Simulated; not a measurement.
Subject: the energy of the reaction as written. Reaction: cell B → cell A. Negative: the products are lower in energy.

Cell A: a slab of composition Na4Cl4, 8 atoms, hexagonal cell of 4.52 Å (17.7 Å²), symmetry P-3m1, 8.8 Å thick under 19 Å of vacuum, in-plane vectors held at the given values, so it may be strained; planes from bottom to top: NaCl × 4; a model cell; spin state with PBE: run without spin, k-point mesh 8×8×1.
```xyz
8
Lattice="4.5200 0.0000 0.0000 -2.2600 3.9144 0.0000 0.0000 0.0000 27.6400" Properties=species:S:1:pos:R:3 pbc="T T T"
Cl     0.0000     2.6096     9.4000
Na     2.2600     1.3048     9.5600
Cl     2.2600     1.3048    12.3900
Na     0.0000     2.6096    12.3210
Cl     0.0000     2.6096    15.2491
Na     2.2600     1.3048    15.3200
Cl     2.2600     1.3048    18.2392
Na     0.0000     2.6096    18.0807
```

Cell B: a slab of NaCl (rock salt, Fm-3m) cut along (100), 8 atoms, square cell of 4.03 Å (16.2 Å²), symmetry P4/nmm, 8.6 Å thick under 16 Å of vacuum, in-plane vectors held at the crystal's; planes from bottom to top: NaCl × 4; all atoms within 0.5 Å of the crystal's sites, so no reconstruction; spin state with PBE: run without spin, k-point mesh 8×8×1.
```xyz
8
Lattice="4.0275 0.0000 0.0000 0.0000 4.0275 0.0000 0.0000 0.0000 24.5438" Properties=species:S:1:pos:R:3 pbc="T T T"
Na     0.0000     0.0000     8.0715
Cl     2.0138     2.0138     7.9547
Cl     0.0000     0.0000    10.8612
Na     2.0138     2.0138    10.8196
Na     0.0000     0.0000    13.7242
Cl     2.0138     2.0138    13.6826
Cl     0.0000     0.0000    16.5891
Na     2.0138     2.0138    16.4723
```

All numbers come from an electronic-structure code, plane waves with PAW, the program's default PAW set, cutoff 420 eV, 500 eV for r2SCAN. The structures are at rest with PBE, within the held lattices; other levels are single points on them. HSE06 runs on coarser k-point meshes, mended by the PBE difference between the two meshes. Neutral cells; Fermi-Dirac smearing of at most 0.05 eV in the solids, energies taken to zero width. The lattices are those relaxed with PBE or held as stated, so at other levels the solids can be strained, which adds to the spread. A dispersion term (D3(BJ), or D4 for r2SCAN) was computed beside these levels and is taken off wherever the name lacks it. Static lattices, no vibrational contributions. No structure search was made; lower ones may exist. No correction for cell size. The cells' k-point meshes differ in density, so the last digit is unsettled. Cell A has symmetry P-3m1 and got no random move, so less symmetric positions, which may lie lower, weren't tried.

**Question.** Predict the value from r2SCAN.

**Answer.** 0.51 eV, for cell B → cell A.

**Question.** What do the other levels give, and how wide is the spread?

**Answer.** 
```tsv
Method	value (eV)	less r2SCAN
PBE	0.39	-0.12
HSE06	0.37	-0.14
```

The levels span 0.14 eV, from HSE06 (0.37) to r2SCAN (0.51).
